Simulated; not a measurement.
For an idealised AlB2-type YSi₂ with every Si site filled (the real AlB2-type yttrium silicide has Si vacancies, so its measured cell is not comparable), PBE (PAW) gives:

```
Property              Result
-------------------  -------
lattice parameter a  4.102 Å
c axis length        3.957 Å
```

### Question
What does r²SCAN (PAW) give for the same quantities?

### Answer

- lattice constant a: 4.071 Å (decreases by 0.8 %)
- lattice parameter c: 3.997 Å (goes up by 1.0 %)

Changes are worked out from the printed values.

Unless a cell is named, each level is at its own relaxed cell (PBE 19.22, r²SCAN 19.12 Å³/atom).

Caveats: the relaxation could not lower the start's symmetry, so the cell can be a saddle point above a distorted one (PBE, r²SCAN). The program's density-functional and Hartree–Fock values are scalar-relativistic unless marked +SOC, with PAW data made under PBE.
